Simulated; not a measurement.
Start of a relaxation of (Zn,Sn)N alloy cell SnZnN2 (wurtzite start), prepared with a machine-learned potential:

```yaml
crystal:
  lattice:
    - [6.82483, -0.00089, -0.00001]
    - [-0.00077, 5.90811, -0.00020]
    - [-0.00001, -0.00019, 5.52123]
  atoms:
    - { symbol: Sn, position: [0.99402, 0.32732, 0.00577] }
    - { symbol: Sn, position: [0.50570, 0.33806, 0.01043] }
    - { symbol: Sn, position: [0.25653, 0.82977, 0.00560] }
    - { symbol: Zn, position: [0.74207, 0.83889, 0.01111] }
    - { symbol: Zn, position: [0.25947, 0.17235, 0.48832] }
    - { symbol: Zn, position: [0.73949, 0.15909, 0.49285] }
    - { symbol: Zn, position: [0.51012, 0.66150, 0.49252] }
    - { symbol: Sn, position: [0.99225, 0.67147, 0.48845] }
    - { symbol: N, position: [0.00179, 0.33052, 0.38123] }
    - { symbol: N, position: [0.49969, 0.33501, 0.38123] }
    - { symbol: N, position: [0.25057, 0.83463, 0.38094] }
    - { symbol: N, position: [0.74706, 0.83541, 0.37239] }
    - { symbol: N, position: [0.24989, 0.16718, 0.87440] }
    - { symbol: N, position: [0.74957, 0.16427, 0.87220] }
    - { symbol: N, position: [0.50172, 0.66797, 0.87203] }
    - { symbol: N, position: [0.00006, 0.66656, 0.87851] }
```

Calculation: PBE (plane waves to 420 eV, PAW). Spin–orbit coupling is left out. Its k-point mesh 3×4×4, Fermi–Dirac width 0.01 eV.

Held fixed: nothing of the cell; free forces relaxed under 0.03 eV/Å.

Question: What does it relax into, and how much energy is released?

Answer: The energy falls by 0.021 eV, and the end has space group P1.

```yaml
crystal:
  lattice:
    - [6.83428, -0.00735, -0.00276]
    - [-0.00637, 5.90263, 0.00180]
    - [-0.00223, 0.00168, 5.54265]
  atoms:
    - { symbol: Sn, position: [0.99542, 0.32523, 0.00556] }
    - { symbol: Sn, position: [0.50772, 0.33778, 0.01251] }
    - { symbol: Sn, position: [0.25895, 0.82933, 0.00526] }
    - { symbol: Zn, position: [0.74439, 0.83778, 0.01003] }
    - { symbol: Zn, position: [0.25717, 0.17243, 0.48950] }
    - { symbol: Zn, position: [0.73970, 0.15997, 0.49390] }
    - { symbol: Zn, position: [0.50576, 0.66433, 0.49453] }
    - { symbol: Sn, position: [0.99004, 0.67295, 0.48918] }
    - { symbol: N, position: [0.99968, 0.33174, 0.38126] }
    - { symbol: N, position: [0.49997, 0.33417, 0.38257] }
    - { symbol: N, position: [0.24958, 0.83557, 0.38091] }
    - { symbol: N, position: [0.74449, 0.83665, 0.37414] }
    - { symbol: N, position: [0.25183, 0.16488, 0.87254] }
    - { symbol: N, position: [0.74941, 0.16443, 0.87012] }
    - { symbol: N, position: [0.50384, 0.66742, 0.87055] }
    - { symbol: N, position: [0.00205, 0.66533, 0.87543] }
```
